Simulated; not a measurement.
## Carrier doping in GaS

The reference is GaS (space group P6_3/mmc, No. 194; a = 3.579 Å, c = 15.565 Å; layered, stacked along the Cartesian z axis).

Carriers are added at fixed cell with a uniform background; the Fermi–Dirac width is that of 300 K.

Level of theory: r2SCAN+rVV10 (plane waves to 500 eV, PAW, spin-orbit coupling left out).

Notes on the quantities. Fermi level from band edge: Fermi level relative to the doped band's edge (positive inside the band; to 0.05 eV).

```tsv
variant	Fermi level from band edge	largest internal atomic displacement	gap between the host's bands	gap character
undoped	–	–	1.86 eV	indirect, Γ → M
electrons 3.0×10^21 cm⁻³	+0.40 eV	0.014 Å	1.87 eV	indirect, Γ → M
electrons 7.0×10^21 cm⁻³	+0.60 eV	0.047 Å	1.83 eV	indirect, Γ → K
electrons 1.0×10^22 cm⁻³	+0.75 eV	0.075 Å	1.72 eV	indirect, Γ → K
holes 3.0×10^21 cm⁻³	+0.70 eV	0.015 Å	1.93 eV	indirect, Γ → M
holes 7.0×10^21 cm⁻³	+0.85 eV	0.047 Å	1.99 eV	indirect, Γ → M
holes 1.0×10^22 cm⁻³	+1.05 eV	0.063 Å	2.00 eV	indirect, Γ → M
```

Charged cell with a jellium background: band edges are those of the host's band count, energies are not comparable with the neutral cell, and many-body gap narrowing is missing. Stability against distortions was not tested.

The program is a code for electronic structure.
